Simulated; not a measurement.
This concerns the surface energy of the Mo(110) slab, the mean of its two faces. Reaction: 8 Mo (bcc) → cell A.

A: a slab of Mo (bcc, Im-3m) cut along (110), 8 atoms, oblique cell of 3.16 × 2.74 Å (7.1 Å²), symmetry Cmme within 0.02 Å, 15.5 Å thick under 16 Å of vacuum, in-plane vectors held at the crystal's; planes from bottom to top: Mo × 8; all atoms within 0.5 Å of the crystal's sites, in a cell too small to show a reconstruction; spin state with PBE: run without spin.

Method: PAW, neutral cells at 0 K with nuclei at rest, on structures from PBE. The program runs with its PAW set soft_1. Other levels take these structures. The lattices are those relaxed with PBE, so at other levels the solids can be strained, which can widen or narrow the spread. A dispersion term was computed only with PBE (D3(BJ)) and r2SCAN (D4), and is taken off here, so all values are without dispersion.

Measured surface energy, not of this face alone: 2.90 J/m² (average face, approximate extrapolation to 0 K; as tabulated in arXiv:mtrl-th/9602003). It is no value for one ideal face, so it sets the scale and ranks no level.

Q: What do the levels (PBE, LDA, PBEsol, RPBE, r2SCAN) give beside the measured value?

A: 
| Level | computed (J/m²) | computed less measured |
|---|---|---|
| PBE | 2.82 | -0.08 |
| LDA | 3.22 | 0.32 |
| PBEsol | 3.12 | 0.22 |
| RPBE | 2.64 | -0.26 |
| r2SCAN | 3.03 | 0.13 |

The levels shown span 0.58 J/m², from RPBE (2.64) to LDA (3.22).
